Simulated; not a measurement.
V_N in metastable zinc-blende GaN

These are PBE, PAW (plane waves to 420 eV) values and carry that method's errors. The supercell holds 64 host sites (2×2×2 repeats of the unit cell), with a 2×2×2 shifted k-point sampling for the final energies. Site at the start: the N site. Finite-size and sampling errors can reach tenths of an eV here. The semilocal functional narrows the gap, so deep levels can fall outside it. Spin–orbit coupling is left out. Each state is the lowest found from its start.

Formation energies E_f are those of the neutral cell. Chemical conditions: Ga-rich (Δμ(N) = -0.87 eV; only phases computed here count, gases as isolated molecules at 0 K); N-rich (Δμ(N) = 0.00 eV; only phases computed here count, gases as isolated molecules at 0 K). Reference phases: N: N2 molecule in a box.

| charge | moment (μB) | largest move off a lattice site (Å) | E_f, Ga-rich (eV) | E_f, N-rich (eV) |
|---|---|---|---|---|
| +3 | not spin-polarised | 0.38 | – | – |
| +2 | 1.0 | 0.20 | – | – |
| +1 | not spin-polarised | 0.03 | – | – |
| 0 | 1.0 | 0.04 | 2.62 | 3.50 |
| −1 | not spin-polarised | 0.27 | – | – |

All states together cost roughly 90 core-minutes.
